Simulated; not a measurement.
Starting structure for SiCl2 on the (100) surface of germanium (p(2x2) alternately buckled dimers; a constructed slab, bottom: dihydride, held), one in a cell of 66 Å², started at the site 'hollow Ge-Ge-Ge-Ge over Ge at depth 3.2 Å'.

```xyz
43
Lattice="8.1459 0.0000 0.0000 0.0000 8.1459 0.0000 0.0000 0.0000 30.5000" Properties=species:S:1:pos:R:3 pbc="T T T"
Ge     2.0365     0.0000    10.6178
Ge     6.1094     0.0000    10.6178
Ge     2.0365     4.0729    10.6178
Ge     6.1094     4.0729    10.6178
Ge     2.0365     2.0365    12.0578
Ge     6.1094     2.0365    12.0578
Ge     2.0365     6.1094    12.0578
Ge     6.1094     6.1094    12.0578
Ge    -0.0164     2.0385    13.4840
Ge     4.0894     2.0344    13.4840
Ge    -0.0164     6.1074    13.4840
Ge     4.0894     6.1115    13.4840
Ge    -0.0696     0.0000    14.9154
Ge     4.0857     0.0000    14.9220
Ge    -0.0127     4.0729    14.9220
Ge     4.1425     4.0729    14.9154
Ge     1.9986     0.0000    16.2559
Ge     6.0767     0.0000    16.4488
Ge     2.0744     4.0729    16.2559
Ge     6.1421     4.0729    16.4488
Ge     2.0365     2.0365    17.6672
Ge     6.1094     2.0365    17.9256
Ge     2.0365     6.1094    17.6672
Ge     6.1094     6.1094    17.9256
Ge     0.0882     1.9041    19.2789
Ge     3.9847     2.1688    19.2789
Ge     0.0882     6.2417    19.2789
Ge     3.9847     5.9771    19.2789
Ge     0.6398     0.0000    20.9146
Ge     3.0562     0.0000    20.0425
Ge     1.0167     4.0729    20.0425
Ge     3.4331     4.0729    20.9146
H      3.2426     0.0000     9.6127
H      0.8304     0.0000     9.6127
H      7.3155     0.0000     9.6127
H      4.9033     0.0000     9.6127
H      3.2426     4.0729     9.6127
H      0.8304     4.0729     9.6127
H      7.3155     4.0729     9.6127
H      4.9033     4.0729     9.6127
Si     1.8480     1.9421    21.6946
Cl     3.4680     1.9421    22.9946
Cl     0.2280     1.9421    22.9946
```

Method: PBE (plane waves to 420 eV, PAW).

Set-up: 43 atoms, 11.3 Å thick at the start with caps and adatoms under the adsorbate (thin: gaps and levels are the slab's own); mesh 3x3x1; 0.01 eV smearing; dipole correction on; 24 atoms held, the rest relaxed; no symmetry held; no spin, no spin-orbit, no U, no dispersion correction. Held atoms (counted from 1): 1, 2, 3, 4, 5, 6, 7, 8, 9, 10, 11, 12, 13, 14, 15, 16, 33, 34, 35, 36, 37, 38, 39, 40.

Problem. Which atoms move most when this structure relaxes, how far, and what energy is gained?

Solution. the energy falls by 2.15 eV. At the end it is bonded to 2 Ge. In PBE it is, or lies within 0.03 eV of, the lowest of the starts that converged. Moves over a fifth of the largest (Å, atoms counted from 1):

```
atom     Δx     Δy     Δz
----  -----  -----  -----
Cl42  -2.20  -0.06   0.98
Cl43  -2.02  -0.06  -0.37
Si41  -1.60   0.04   0.47
Ge31  -0.13  -0.28   0.51
```

Path of the relaxation:

```tsv
step	E − E_final (eV)	largest force component (eV/Å)
1	2.146	1.415
4	1.060	0.471
7	0.507	0.422
10	0.188	0.140
13	0.091	0.096
16	0.034	0.157
19	0.005	0.152
22	0.000	0.027
```
